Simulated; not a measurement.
Take Bi$_{2}$Se$_{3}$ in the Bi2Te3 type structure (space group R-3m, No. 166; a = 4.082 Å, c = 27.664 Å (hexagonal axes)) as the base.

It is then changed as follows: the layers are restacked (one layer a cell, next layer shifted by a/√3 one way, which puts the facing Se atoms of neighbouring layers directly atop one another, a hypothetical stacking unlike the base's, start R-3m; a/√3 is a third of the long diagonal of a hexagonal layer's cell, and shifts in brackets are in units of the in-plane vectors) and relaxed.

Levels (PAW, earlier PAW set): PBEsol-D3(BJ) (420 eV, spin-orbit coupling left out); r2SCAN (500 eV, no spin-orbit coupling).

The geometry is relaxed with PBEsol-D3(BJ).

| Property | Result |
|---|---|
| PBEsol-D3(BJ) band gap | 0.40 eV |
| PBEsol-D3(BJ) smallest direct gap | 0.42 eV |
| PBEsol-D3(BJ) gap character | indirect, Γ–S₀ (8 % along) → Γ |
| PBEsol-D3(BJ) width of the top valence band | 1.18 eV |

Task: What does r2SCAN give at this geometry for the band gap, smallest direct gap, gap character and width of the top valence band?

Result: The band gap rises by 0.36 eV to 0.76 eV; the smallest direct gap rises by 0.35 eV, from 0.42 eV to 0.77 eV; the gap character (in this cell's own zone, which can be folded) is still indirect, Γ–S₀ (8 % along) → Γ; the width of the top valence band hardly moves (1.18 eV against 1.19 eV).

Single points use the geometry relaxed with PBEsol-D3(BJ). Spin-orbit coupling, missing from the scalar runs, can matter with Bi. No phonon test of stability was made. The final runs are not spin-polarised.
